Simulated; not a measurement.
Band offsets of AgCl less NaCl at a (001) junction, both in the rock salt type on the lattice of NaCl, plain interfaces, from a 6/6 superlattice relaxed at PBE. Every level ran on that geometry; hybrids on coarser meshes.

Levels used, each named beside its values: PBE (plane waves to 420 eV, PAW); r2SCAN (plane waves to 500 eV, PAW); HSE06 (plane waves to 420 eV, PAW); HSE06 with spin-orbit coupling (plane waves to 420 eV, PAW). Geometries and values that name no level are of the first. Values not marked SOC have no spin–orbit coupling; PBE gaps are too small against experiment. Its k-point mesh 6×6×1, Fermi–Dirac width 0.01 eV. HSE06 ran on meshes of its own (5×5×4, 4×4×1, 4×4×3); its edges and gaps are taken over the mesh and over extra points off it, mostly where PBE has its edges.

```json
[
 {"level": "PBE", "valence offset (eV)": "+2.15", "conduction offset (eV)": "-2.01", "alignment": "type I"},
 {"level": "r2SCAN", "valence offset (eV)": "+2.24", "conduction offset (eV)": "-2.16", "alignment": "type I"},
 {"level": "HSE06 edges, PBE line-up", "valence offset (eV)": "…", "conduction offset (eV)": "…", "alignment": "…"},
 {"level": "HSE06", "valence offset (eV)": "…", "conduction offset (eV)": "…", "alignment": "–"},
 {"level": "HSE06+SOC", "valence offset (eV)": "…", "conduction offset (eV)": "…", "alignment": "…"}
]
```

### Question
Some entries are withheld; supply them.

### Answer

- HSE06 edges, PBE line-up, valence offset (eV): +2.11
- HSE06 edges, PBE line-up, conduction offset (eV): -1.92
- HSE06 edges, PBE line-up, alignment: type I
- HSE06, valence offset (eV): +2.09
- HSE06, conduction offset (eV): -1.94
- HSE06+SOC, valence offset (eV): +2.07
- HSE06+SOC, conduction offset (eV): -1.94
- HSE06+SOC, alignment: type I

Against the last row, PBE's valence offset differs by +0.08 eV and its conduction offset by -0.07 eV (PBE less that row).
